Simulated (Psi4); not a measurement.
Psi4 1.11, PBE/def2-svp: B(H)(F)2(py) (FBF.c1ccncc1), 15 atoms. The geometry is a generated start, not checked to be a minimum at this level.

```
Item                                                 Value
--------------------------  ------------------------------
task                                                energy
method                                                 pbe
basis                                             def2-svp
memory                                                3 GB
maxiter                                                100
keys of the molecule block                     symmetry c1
scf_type                                      df (default)
guess                       auto, which took SAD (default)
scf_initial_accelerator                    adiis (default)
e_convergence                              1e-06 (default)
d_convergence                              1e-06 (default)
dft_radial_points                             75 (default)
dft_spherical_points                         302 (default)
basis functions                                        156
grid points                                         316841
```

```xyz
15

B     -1.4150     1.7579     0.3095
H     -2.4467     1.2891     0.6865
F     -0.7956     2.5574     1.2381
F     -1.4926     2.3723    -0.9130
C      1.2680    -1.6650    -0.2711
C      0.5015    -1.1811    -1.3210
C     -0.3161    -0.0885    -1.1026
N     -0.3836     0.5032     0.0825
C      0.3460     0.0578     1.0964
C      1.1887    -1.0300     0.9591
H      1.9160    -2.5163    -0.4114
H      0.5367    -1.6372    -2.2970
H     -0.9277     0.3445    -1.8792
H      0.2484     0.6030     2.0228
H      1.7719    -1.3671     1.8006
```

One run each on 2 threads. Values of diis_max_vecs tried: 3, 6, 10 (default), 20.

Question: Predict the course of the SCF iterations along this series.

Answer: Fewest SCF iterations, within one of each other: 6 with 10, 10 (default) with 10, 20 with 10. The count rises to 24 at 3. All converge to one solution.

| diis_max_vecs | SCF iterations | end |
|---|---|---|
| 3 | 24 | same solution |
| 6 | 10 | same solution |
| 10 (default) | 10 | same solution |
| 20 | 10 | same solution |
